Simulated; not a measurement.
**Unnamed-code run on Na₂MgCu₂O₄ (Amm2, 9 atoms in the cell): self-consistent single point**

Computed with LDA (PW92), default PAW files made with PBE (plane waves; the unnamed code).

This input was run:

Unnamed-code input:
```yaml
# Na2Mg(CuO2)2
crystal:
  lattice:
    - [5.476622, 0.000000, 0.000000]
    - [0.000000, 1.797753, 5.295242]
    - [0.000000, -1.797753, 5.295242]
  atoms:
    - { symbol: Na, position: [0.000000, 0.339080, 0.339080] }
    - { symbol: Na, position: [0.500000, 0.712230, 0.712230] }
    - { symbol: Mg, position: [0.000000, 0.678530, 0.678530] }
    - { symbol: Cu, position: [0.000000, 0.996160, 0.996160], spin: 1.0 }
    - { symbol: Cu, position: [0.500000, 0.987770, 0.987770], spin: 1.0 }
    - { symbol: O, position: [0.231660, 0.867040, 0.867040] }
    - { symbol: O, position: [0.768340, 0.867040, 0.867040] }
    - { symbol: O, position: [0.229960, 0.127490, 0.127490] }
    - { symbol: O, position: [0.770040, 0.127490, 0.127490] }
basis:
  ecutwfc: 30.9 Ry
kpoints:
  mp_grid: { grid: [4, 6, 6] }
hamiltonian:
  xc: lda
  pseudopotentials: { kind: paw }
magnetization:
  spin_polarized: true
scf:
  occupations: { method: gaussian, width: 0.0073 Ry }
output:
  forces: true
  eigenvalues: true
  stress: true
```

The program printed (abridged):

```
WARN dft: RAYON_NUM_THREADS=1 ignored (pool sized by the plan → 1); use --threads N
Pseudopotentials: kind: paw
Pseudopotential: Na, paw, valence charge 9
Pseudopotential: Mg, paw, valence charge 10
Pseudopotential: Cu, paw, valence charge 19
Pseudopotential: O, paw, valence charge 6
Crystal: 9 atoms, lattice volume = 104.270 Å³
Basis set: ecut = 420.4159175005146 eV, 2049 PW (Γ)
Bands: 56, of which v1, the nominal top of the filled ones, is band 45 counted from 1 (44 counted from 0)
Symmetry: 4 space group operations
Space group: Amm2 (ITA 38), of the structure as read, at distance tolerance 4.7e-5 Å
Magnetic group: BNS 38.187 (UNI 285), of the structure as read, at distance tolerance 4.7e-5 Å
k-points: 39 of 144 (time reversal used)
PAW frozen core: Na, regenerated for the run's functional, and the local potential with it
PAW frozen core: Mg, regenerated for the run's functional, and the local potential with it
PAW frozen core: Cu, regenerated for the run's functional, and the local potential with it
PAW frozen core: O, regenerated for the run's functional, and the local potential with it
Initial density: superposition of atomic densities (chi_scale 0.1, normalization cell, long waves kept (reshape's long-wave potential 0.02 eV rms))
Starting moments: Σ|m| = 2 μB on 2 of 9 sites
Initial wavefunctions: pseudopotential atomic-orbital guess
Eigensolver: davidson
Functional: x = slater, c = lda
SCF iter   1: F=—  HF=-20168.212264 eV  |F-HF|=—  |Δ(HF+E_count)|=         —  Δρ=7.15e-2 (↑7.15e-2 ↓6.25e-2)  dr2=7.46e0  dr2_m=2.07e0  M=0.706 μB ∫|m|=0.822 μB  β_m=0.30  ethr=3.10e-3  ⟨swp⟩=5.9  Hψ=15902  notcnv=0  defer=41
all-band conjugate gradients solve this SCF's bands
preconditioner: auto → Kerker (q_TF=auto, 2.662 Å⁻¹)
spin=Collinear: Kerker preconditioning applied to the charge; magnetization (m = ρ↑ − ρ↓) channel mixes plain (no charge-response kernel on spin).
SCF iter   2: F=—  HF=-20167.732129 eV  |F-HF|=—  |Δ(HF+E_count)|=   4.80e-1  Δρ=5.41e-2 (↑5.38e-2 ↓5.41e-2)  dr2=8.00e0  dr2_m=7.22e-1  M=1.062 μB ∫|m|=1.162 μB  β_m=0.30  ethr=3.10e-3  ⟨swp⟩=2.0  Hψ=7083  notcnv=0  defer=349
SCF iter   3: F=—  HF=-20167.690220 eV  |F-HF|=—  |Δ(HF+E_count)|=   4.19e-2  Δρ=5.67e-2 (↑5.63e-2 ↓5.67e-2)  dr2=6.73e0  dr2_m=1.06e0  M=0.417 μB ∫|m|=0.534 μB  β_m=0.30  ethr=3.10e-3  ⟨swp⟩=2.0  Hψ=6551  notcnv=0  defer=348
   [... lines left out ...]
SCF iter  19: F=—  HF=-20166.806014 eV  |F-HF|=—  |Δ(HF+E_count)|=   7.59e-7  Δρ=1.19e-5 (↑1.19e-5 ↓6.29e-6)  dr2=2.83e-7  dr2_m=1.38e-8  M=1.161 μB ∫|m|=1.274 μB  β_m=0.71  ethr=5.49e-9  ⟨swp⟩=2.0  Hψ=4570  notcnv=0  defer=318
SCF iter  20: F=—  HF=-20166.806014 eV  |F-HF|=—  |Δ(HF+E_count)|=   1.89e-8  Δρ=1.23e-5 (↑1.23e-5 ↓9.94e-6)  dr2=3.85e-7  dr2_m=4.61e-9  M=1.161 μB ∫|m|=1.274 μB  β_m=0.71  ethr=3.15e-10  ⟨swp⟩=2.0  Hψ=7527  notcnv=0  defer=318
SCF iter  21: F=—  HF=-20166.806014 eV  |F-HF|=—  |Δ(HF+E_count)|=   2.63e-8  Δρ=6.58e-6 (↑4.49e-6 ↓6.58e-6)  dr2=8.93e-8  dr2_m=7.69e-9  M=1.160 μB ∫|m|=1.273 μB  β_m=0.74  ethr=1.11e-10  ⟨swp⟩=9.3  Hψ=17832  notcnv=0
SCF iter  22: F=-20166.806014 eV  HF=-20166.806014 eV  |F-HF|=9.43e-9  |Δ(HF+E_count)|=   4.30e-9  Δρ=1.90e-6 (↑1.90e-6 ↓1.84e-6)  dr2=1.29e-8  dr2_m=1.46e-9  M=1.160 μB ∫|m|=1.273 μB  ethr=9.92e-11  ⟨swp⟩=3.0  Hψ=9380  notcnv=0
SCF 1 converged in 22 iterations: F = -20166.806014 eV  dr2 = 1.29e-8
SCF converged after 22 iterations
Magnetization: 1.1605 μB (45.5802 up, 44.4198 down)
Absolute magnetization: 1.2620 μB (∫|ρ↑−ρ↓|, with the PAW one-centre terms)
Spin contamination: 0.0023 ħ² per cell (⟨S²⟩ above its minimum at these occupations)
Per-site moments (μB) at R_I (Å): [(-0.0006285919974841201, 0.915827367959865), (0.00405950329594515, 0.9082231724993005), (-0.0003052996070561408, 0.9324868771733399), (0.3342121040395232, 0.7694575820414751), (0.30253966193842996, [...]
Free energy (F): -20166.806014 eV
Harris-Foulkes:  -20166.806014 eV  (|F-HF|=9.43e-9)
Internal energy: -20166.791803 eV  (E = F + TS)
E sigma→0 (E₀):  -20166.798909 eV
Entropy (-TS):   -0.014211 eV (-1.579 meV/atom)
Fermi energy:    8.302669 eV
--- Per-component energies (eV) ---
  E_band       = -1725.853808
  E_kinetic    = 1612.835244
  E_local      = -16109.786265  (includes V_loc(G=0)·N_el)
  E_nonlocal   = 1317.619568
  E_hartree    = 6671.811949
  E_xc         = -574.207067
  E_vxc        = -741.982311  (∫ρ·V_xc dr)
  E_paw        = -4529.067029  (= ΣΔE_a)
  E_vpaw       = -1148.180216  (= ΣTr[D̂ρ^β])
  E_aug_tail   = 0.009737  (compensation charges beyond the density's cutoff)
  E_ewald      = -8557.727206
  E_core_change = 1.719266  (= ΣΔE_core)
  E_smearing   = -0.014211  (= −TS)
  E_closure    = -0.000000  (closes the sum)
  Σ components = -20166.806014   (vs F -20166.806014, Δ=0.00e0)
--- Forces (eV/Å), atoms counted from 1 ---
  atom   1  Na     0.00000000    -0.00000000    -0.04866820
  atom   2  Na     0.00000000    -0.00000000    -0.03612219
  atom   3  Mg     0.00000000     0.00000000     0.00766181
  atom   4  Cu     0.00000000     0.00000000    -0.03407299
  atom   5  Cu     0.00000000     0.00000000     0.05496162
  atom   6  O     -0.01691855     0.00000000     0.10811877
  atom   7  O      0.01691855     0.00000000     0.10811877
  atom   8  O      0.05063076    -0.00000000    -0.07995961
  atom   9  O     -0.05063076    -0.00000000    -0.07995961
  max |Σ_I F_I| component: 7.84e-5 eV/Å
--- Stress (GPa, compression-positive) ---
       -1.812029       0.000000       0.000000
        0.000000      -1.140261      -0.000000
        0.000000      -0.000000      -1.813923
  P = ⅓ Tr σ = -1.5887 GPa (-15.887 kbar)
  The stress holds the Pulay correction. Without it, at fixed plane waves, as pw.x and ABINIT print it: P = -2.2620 GPa
--- Band table (eV; the first three rows and the last of 78) ---
  k-point 0 ↑: bands = ["-104.8695", "-103.3765", "-67.2021", "-62.8579", "-62.7745", "-62.3919", "-61.3476", "-61.3040", "-60.9369", "-42.4251", "-42.0494", "-34.6720", "-34.6161", "-34.6108", "-15.1213", "-15.0274", "-14.8985", "-14.6652", [...]
  k-point 1 ↑: bands = ["-104.8695", "-103.3765", "-67.2020", "-62.8579", "-62.7745", "-62.3921", "-61.3476", "-61.3040", "-60.9370", "-42.4245", "-42.0491", "-34.6721", "-34.6159", "-34.6123", "-15.1205", "-15.0697", "-14.8846", "-14.6645", [...]
  k-point 2 ↑: bands = ["-104.8695", "-103.3765", "-67.2019", "-62.8579", "-62.7745", "-62.3924", "-61.3476", "-61.3039", "-60.9373", "-42.4234", "-42.0484", "-34.6721", "-34.6155", "-34.6151", "-15.1561", "-15.1131", "-14.8556", "-14.6641", [...]
  k-point 38 ↓: bands = ["-104.4263", "-102.9918", "-67.2024", "-62.3191", "-62.2364", "-62.1906", "-60.8793", "-60.8355", "-60.7599", "-42.4259", "-42.0445", "-34.6725", "-34.6158", "-34.6114", "-15.1272", "-15.0274", "-14.8894", "-14.6756", [...]
```

The run converged in 22 iterations.

The starting cell comes from a database of computed structures (which also holds hypothetical and non-ambient phases and stackings), without a prior relaxation at this level. Its lattice was rescaled by a random factor within 2.5 % of one. The magnetic order is the one reached from the typed start; others were not searched systematically. The unnamed code's pressure includes its estimate of the finite-basis (Pulay) stress. Without the estimate this run gives -2.26 GPa. The run gives no clean gap (levels at the Fermi energy touch, overlap or are partly filled at this smearing), which alone does not show that the compound is a metal.

Cost on one core of a shared machine: roughly 50 s.
